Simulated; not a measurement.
The reference is MoS2 in the 3R-MoS2 type structure (space group R3m, No. 160; layered, stacked along the Cartesian z axis).

```
CELL_PARAMETERS angstrom
      1.55787     0.89944     5.78587
     -1.55787     0.89944     5.78587
      0.00000    -1.79888     5.78587
ATOMIC_POSITIONS crystal
  Mo 0.00004 0.00004 0.00004
  S  0.75646 0.75646 0.75646
  S  0.57680 0.57680 0.57680
```

Cartesian axes are those of the cell as printed.

Method: PBEsol-D3(BJ) (plane waves to 420 eV, PAW, scalar-relativistic without spin-orbit coupling), earlier PAW set.

Base values:

The width of the top valence band is 2.06 eV and the band gap is 0.50 eV. The hole mass comes out as 1.13 mₑ along k, 0.46 mₑ across (at T).

Perturbation: uniaxial strain ε_zz = −0.20 %, all other strain components held at zero; the atoms relax in the strained cell.

**Question.** How does this affect the width of the top valence band?

**Answer.** The width of the top valence band stays essentially unchanged (2.06 eV → 2.07 eV).

**Question.** How does this affect the stress?

**Answer.** The stress (xx, yy, zz, yz, xz, xy; compression positive) comes out as (0.05, 0.05, 0.17, 0.00, 0.00, 0.00) GPa.

**Question.** What happens to the band gap?

**Answer.** The band gap falls by 0.01 eV (0.50 eV → 0.49 eV).

**Question.** What does the calculation give for the energy relative to the base after the change?

**Answer.** The energy hardly moves.

**Question.** What happens to the hole mass?

**Answer.** The hole mass hardly changes: it becomes 1.15 mₑ along k, 0.45 mₑ across (at T) (base: 1.13 mₑ along k, 0.46 mₑ across (at T)).

Masses are band curvatures over ±0.01 Å⁻¹ around the edge. Along k means along the line from Γ to the band edge. No phonon test of stability was made.

The program is a quantum-chemistry and plane-wave code.
